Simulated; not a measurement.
Antifluorite Na₂S was calculated with dielectric-dependent PBE hybrid (PAW).

Numerical settings: plane-wave cutoff 460 eV, 8×8×8 k mesh, Fermi–Dirac smearing 0.01 eV, scalar-relativistic PAW data made under PBE.

The cell has the measured lattice: a = b = c = 6.526 Å, α = β = γ = 90.00°.

Problem. Estimate the band gap that the calculation returns.

Solution. 
- band gap = 4.42 eV (on the SCF k mesh) (direct)

Note: cell and atoms aren't relaxed at this level.

The computed numbers hold no vibrational or temperature effects.

Computing time: roughly 120 core-seconds.
